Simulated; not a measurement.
Input and output of a self-consistent single point for NiPt (P4mm, 2 atoms in the cell) (unnamed code).

Computed with PBEsol, default PAW files made with PBE (plane waves; the unnamed code).

```
CELL_PARAMETERS angstrom
      2.69639     0.00000     0.00000
      0.00000     2.69639     0.00000
      0.00000     0.00000     3.56043
ATOMIC_POSITIONS crystal
  Ni 0.50000 0.50000 0.51404
  Pt 0.00000 0.00000 0.00000
```
Moments meant for the start (each program seeds them in its own way; μB, in the order of the atoms Ni Pt): 2.0 1.0.

Reference input (self-consistent single point, DFT, PBEsol, plane waves, default PAW files made with PBE): basis.ecutwfc = 420 eV; kpoints.mp_grid.grid = 12 12 9; hamiltonian.xc = pbesol; hamiltonian.pseudopotentials = {kind: paw} (the program's default PAW files); magnetization.spin_polarized = true; scf.occupations.method = fermi_dirac; scf.occupations.width = 0.1 eV. This run's input differs from it in these lines:

Unnamed-code input:
```diff
@@ -11,3 +11,3 @@
 kpoints:
-  mp_grid: { grid: [12, 12, 9] }
+  mp_grid: { grid: [29, 29, 22] }
 hamiltonian:
@@ -18,3 +18,3 @@
 scf:
-  occupations: { method: fermi_dirac, width: 0.1 }
+  occupations: { method: fermi_dirac, width: 0.02 }
 output:
```

The program printed (abridged):

```
SCF iter   1: F=—  HF=-18188.314082 eV  |F-HF|=—  |Δ(HF+E_count)|=         —  Δρ=9.70e-2 (↑9.70e-2 ↓7.84e-2)  dr2=2.27e0  dr2_m=1.40e0  M=1.412 μB ∫|m|=1.444 μB  β_m=0.30  ethr=3.10e-3  ⟨swp⟩=5.1  Hψ=270278  notcnv=0
Mixer restart at iter 1: flushing history
all-band conjugate gradients solve this SCF's bands
preconditioner: auto → none
   [... lines left out ...]
SCF iter  12: F=—  HF=-18188.952022 eV  |F-HF|=—  |Δ(HF+E_count)|=   2.61e-8  Δρ=4.76e-6 (↑1.58e-6 ↓4.76e-6)  dr2=7.85e-9  dr2_m=1.38e-9  M=1.036 μB ∫|m|=1.117 μB  β_m=0.76  ethr=2.43e-10  ⟨swp⟩=2.2  Hψ=92092  notcnv=0  defer=3430
SCF iter  13: F=-18188.952022 eV  HF=-18188.952022 eV  |F-HF|=8.79e-9  |Δ(HF+E_count)|=   1.76e-9  Δρ=5.26e-6 (↑1.69e-6 ↓5.26e-6)  dr2=9.19e-9  dr2_m=8.32e-10  M=1.036 μB ∫|m|=1.117 μB  ethr=2.18e-11  ⟨swp⟩=7.2  Hψ=257715  notcnv=0
SCF 1 converged in 13 iterations: F = -18188.952022 eV  dr2 = 9.19e-9
the search or the solves at the SCF's close seem to have found levels that the self-consistency loop had missed (the run counts 1) …
Magnetization: 1.0365 μB (18.5182 up, 17.4818 down)
Absolute magnetization: 1.1173 μB (∫|ρ↑−ρ↓|, with the PAW one-centre terms)
Spin contamination: 0.0098 ħ² per cell (⟨S²⟩ above its minimum at these occupations)
Per-site moments (μB) at R_I (Å): [(0.7231483219551454, 1.0620495758304365), (0.34420164022551847, 1.0620495758304365)]
Free energy (F): -18188.952022 eV
Internal energy: -18188.947984 eV  (E = F + TS)
E sigma→0 (E₀):  -18188.950003 eV
Entropy (-TS):   -0.004038 eV (-2.019 meV/atom)
   [... lines left out ...]
Fermi energy:    21.101608 eV
   [... lines left out ...]
  atom   2  Pt     0.00000000     0.00000000     0.49202089
--- Stress (GPa, compression-positive) ---
       -2.072881       0.000000      -0.000000
        0.000000      -2.072881       0.000000
       -0.000000       0.000000      -0.963966
  P = ⅓ Tr σ = -1.7032 GPa (-17.032 kbar)
  The stress holds the Pulay correction. Without it, at fixed plane waves, as pw.x and ABINIT print it: P = -1.7645 GPa
```

The run converged in 13 iterations. Against the reference run the free energy rises by 23.6 meV/atom, the pressure hardly changes (-1.74 to -1.70 GPa), the largest force goes from 0.503 to 0.492 eV/Å and the size of the net moment goes from 0.43 to 0.52 μB/atom.

The starting cell comes from a database of computed structures (which also holds hypothetical and non-ambient phases and stackings), without a prior relaxation at this level. Its lattice was rescaled by up to half a per cent. One atom was moved a little off its site on purpose. The magnetic order is the one reached from the typed start; others were not searched systematically. The unnamed code's pressure includes its estimate of the finite-basis (Pulay) stress.

Cost on one core of a shared machine: roughly 5 min.
